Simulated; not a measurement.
V_Ru+In_Ru (hcp Ru host)

All values below come from PBE, PAW (plane waves to 420 eV). Details: 48-site cell; 4×4×4 shifted k-points; start: the Ru site; Ru 2.66 Å away; no spin–orbit coupling; energies good to tenths of an eV; the relaxation kept the symmetry of the starting site; relaxed from one start, so a lower configuration may exist; flagged in the runs: a host that isn't quite at rest in this cell.

Neighbours after relaxation, in Å: of the emptied site: In 2.49, Ru 2.63, Ru 2.63, Ru 2.65 (the shell goes on); of the In atom: Ru 2.68, Ru 2.68, Ru 2.71, Ru 2.71, Ru 2.78, Ru 2.78, Ru 2.78, Ru 2.85 (the shell may go on).

Formation energies E_f are those of the neutral cell. Chemical conditions: host crystal and elements as references (Δμ(Ru) = 0.00 eV, Δμ(In) = 0.00 eV; In taken from its element, since no compound that bounds it was computed at this level; only phases computed here count, gases as isolated molecules at 0 K). Reference phases: In: tetragonal indium, Ru: hcp Ru.

The name describes the start; the neighbours show where the atoms ended.

```json
[
 {"charge": "0", "moment (μB)": "not spin-polarised", "largest move off a lattice site (Å)": "0.17", "E_f, host crystal and elements as references (eV)": "3.37"}
]
```

Flagged in the runs: a host that isn't quite at rest in this cell.

All states together cost around 40 core-minutes (rough).
